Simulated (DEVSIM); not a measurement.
Device: InP n-i-p diode, at 300 K.

Layer 1 from the left is InP, thickness (μm) 0.140, Nd (cm⁻³) 1.8e17, τn (s) 7.9e-8, τp (s) 7.9e-8. Layer 2 from the left is InP, thickness (μm) 2.50, Na (cm⁻³) 1.2e11, τn (s) 2.4e-7, τp (s) 7.9e-8. Layer 3 from the left is InP, thickness (μm) 1.40, Na (cm⁻³) 3.4e17, τn (s) 7.9e-8, τp (s) 7.9e-8.

Left contact: ohmic. Right contact: ohmic. Voltage is applied to the left contact. Recombination: SRH at mid-gap, radiative, Auger. Mobility is μmin + (μ − μmin)/(1 + (N/Nref)^α).

This is a model device: material constants are rounded textbook-type values typed into the input, and sizes, dopings and lifetimes were drawn at random. Values at 300 K.

InP: gap (eV) 1.344, affinity (eV) 4.38, permittivity 12.5, Nc (cm⁻³) 5.7e17, Nv (cm⁻³) 1.1e19, μn (cm²/Vs) 5200, μp (cm²/Vs) 170, μn,min 400, μp,min 10, Nref,n 3e17, Nref,p 4.9e17, αn 0.47, αp 0.62, B (cm³/s) 1.2e-10, Cn (cm⁶/s) 9e-31, Cp (cm⁶/s) 9e-31.

Simulated with DEVSIM: 1D drift-diffusion, Boltzmann statistics, complete ionisation; no tunnelling, impact ionisation, image-force lowering or self-heating.

**Question.** What does the simulation give for the dark forward voltage at 100 A/cm², the dark forward voltage at 1 A/cm², the potential step across the device at zero bias?

**Answer.** dark forward voltage at 100 A/cm² 1.088 V; dark forward voltage at 1 A/cm² 0.957 V; potential step across the device at zero bias 1.224 V.
